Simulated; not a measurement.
Start of a relaxation of (ZnS)1/(ZnSe)2 zinc blende (111) superlattice on ZnS:

```
CELL_PARAMETERS angstrom
      3.84922     0.00000     0.00000
     -1.92461     3.33352     0.00000
      0.00000     0.00000     9.99710
ATOMIC_POSITIONS crystal
  Zn 0.00000 0.00000 0.00000
  S  0.00000 0.00000 0.23578
  Zn 0.33333 0.66667 0.31437
  Se 0.33333 0.66667 0.57148
  Zn 0.66667 0.33333 0.65719
  Se 0.66667 0.33333 0.91430
```

Level of theory: PBE (plane waves to 420 eV, PAW). Scalar-relativistic, without spin–orbit coupling. Its k-point mesh 9×9×3, Fermi–Dirac width 0.01 eV.

Held fixed: cell quantities a, b, angles; free forces relaxed under 0.02 eV/Å.

Question: What does it relax into, and how much energy is released?

Answer: The energy falls by 0.069 eV, and the end has space group P3m1, which the start had and the run cannot lower.

```
CELL_PARAMETERS angstrom
      3.84922     0.00000     0.00000
     -1.92461     3.33352     0.00000
      0.00000     0.00000     9.97587
ATOMIC_POSITIONS crystal
  Zn 0.00000 0.00000 0.00370
  S  0.00000 0.00000 0.23859
  Zn 0.33333 0.66667 0.31732
  Se 0.33333 0.66667 0.56515
  Zn 0.66667 0.33333 0.66080
  Se 0.66667 0.33333 0.90756
```
